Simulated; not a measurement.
## A computed series for BN: response to strain

The reference is BN in the h-BN type structure (space group P6_3/mmc, No. 194; a = 2.506 Å, c = 6.616 Å; layered, stacked along the Cartesian z axis). Axes: x lies along a and z along c of the hexagonal cell.

Strains are applied to the cell and any free atomic positions relax; under biaxial strain the out-of-plane vector relaxes too; under stress the whole cell relaxes.

Levels (PAW, earlier PAW set): PBE-D3(BJ) (420 eV, no spin-orbit coupling); r2SCAN (500 eV, no spin-orbit coupling); HSE06 (420 eV, no spin-orbit coupling); PBE+SOC (420 eV, with spin-orbit coupling).

Band gaps by level, all at the geometries relaxed with PBE-D3(BJ):

| case | PBE-D3(BJ) | r2SCAN | HSE06 | PBE+SOC |
|---|---|---|---|---|
| base | 4.24 eV | 4.79 eV | 5.53 eV | 4.24 eV |
| biaxial strain −1.11 %, plane normal [001], relaxed out of plane | 4.28 eV | 4.83 eV | 5.58 eV | 4.28 eV |
| biaxial strain +4.03 %, plane normal [001], relaxed out of plane | 4.02 eV | 4.57 eV | 5.33 eV | 4.02 eV |
| uniaxial strain ε_yy = −5.33 % | 4.19 eV | 4.73 eV | 5.48 eV | 4.19 eV |
| tensor shear ε_xz = −0.67 % | 4.24 eV | 4.79 eV | 5.53 eV | 4.24 eV |
| uniaxial stress, 5 GPa compression along x | 4.22 eV | 4.77 eV | 5.51 eV | 4.22 eV |

Single points use the geometry relaxed with PBE-D3(BJ). The hybrid gap comes from the SCF mesh plus the semilocal run's edge points and a few special points and is an upper bound. The spin-orbit shifts are approximate. Stability under load was not tested beyond the relaxation.
